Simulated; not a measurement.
Start from CdGa2Se4 (space group I-4, No. 82; a = 5.868 Å, c = 10.979 Å). Axes: x, y, z lie along a, b, c of the conventional cell.

Method: PBE, without spin-orbit coupling.

Modification: tensor shear ε_xz = +0.80 % (engineering shear γ = 0.0160), atoms relaxed at fixed cell.

Predict the stress tensor and what it implies for the stiffness.

Stress of the strained cell less that of the base (GPa, compression positive):
```
   0.01    0.00   -0.42
   0.00    0.00    0.00
  -0.42    0.00    0.01
```

Then −Δσ/γ with γ = 2ε = 0.0160 gives relaxed-ion elastic constants: C55 ≈ 27 GPa.

No phonon test of stability was made.
